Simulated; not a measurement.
A junction of Si and ZnS (zinc blende or diamond type) with the (110) plane, the lattice of Si, an extra in-plane strain of -1 %, plain interfaces has a valence offset of -1.75 eV and a conduction offset of +0.46 eV (ZnS less Si; cell of 7/7 layers).

Plane-wave PAW runs of the program at 420 eV without spin–orbit coupling: superlattices relaxed at PBE give the line-up of the potential, and HSE06 the edges of the strained bulks, on coarser meshes and at the points of PBE's edges. Conduction edges are the lowest valleys, and lattices are PBE's, which mostly lie over measured ones. Materials are held in the type named, stable or not, and perovskites are cubic and untilted by symmetry.

The pair is picked from cases where an offset moves by 0.05 eV or more; larger jumps than 0.2 eV per 1 % of strain, or 0.6 eV, are left out as doubtful line-ups.

Task: How do they change on going to an extra in-plane strain of +1 %, all else kept?

Result: The valence offset moves by +0.05 eV to -1.70 eV, and the conduction offset moves by -0.21 eV to +0.25 eV.
